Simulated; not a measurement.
## GaN: response to strain

Base system: GaN in the zinc blende structure (space group F-43m, No. 216; a = 4.549 Å). Axes: x, y, z lie along the cube axes.

Strains are applied to the cell and any free atomic positions relax; under biaxial strain the out-of-plane vector relaxes too.

Calculations: DFT with PBE, PAW potentials and a 420 eV plane-wave cutoff, no spin-orbit coupling.

Notes on the quantities. in-plane stress: mean in-plane stress (compression positive).

```json
[
 {"change": "biaxial strain −2.08 %, plane normal [111], relaxed out of plane", "in-plane stress": "+9.2 GPa", "out-of-plane strain": "+0.89 %"},
 {"change": "biaxial strain −1.67 %, plane normal [111], relaxed out of plane", "in-plane stress": "(withheld)", "out-of-plane strain": "(withheld)"},
 {"change": "biaxial strain −1.25 %, plane normal [111], relaxed out of plane", "in-plane stress": "+5.4 GPa", "out-of-plane strain": "+0.53 %"},
 {"change": "biaxial strain −0.42 %, plane normal [111], relaxed out of plane", "in-plane stress": "+1.8 GPa", "out-of-plane strain": "+0.18 %"},
 {"change": "biaxial strain +0.42 %, plane normal [111], relaxed out of plane", "in-plane stress": "-1.7 GPa", "out-of-plane strain": "-0.17 %"},
 {"change": "biaxial strain +0.83 %, plane normal [111], relaxed out of plane", "in-plane stress": "-3.3 GPa", "out-of-plane strain": "-0.34 %"},
 {"change": "biaxial strain +1.67 %, plane normal [111], relaxed out of plane", "in-plane stress": "-6.4 GPa", "out-of-plane strain": "-0.67 %"},
 {"change": "biaxial strain +2.08 %, plane normal [111], relaxed out of plane", "in-plane stress": "-7.8 GPa", "out-of-plane strain": "-0.82 %"},
 {"change": "biaxial strain +2.50 %, plane normal [111], relaxed out of plane", "in-plane stress": "-9.2 GPa", "out-of-plane strain": "-0.98 %"}
]
```

**Question.** Complete the table.

**Answer.** 
- biaxial strain −1.67 %, plane normal [111], relaxed out of plane, in-plane stress: +7.3 GPa
- biaxial strain −1.67 %, plane normal [111], relaxed out of plane, out-of-plane strain: +0.71 %

Stability against distortions was not tested. This is not the structure that GaN has at room temperature and ambient pressure.
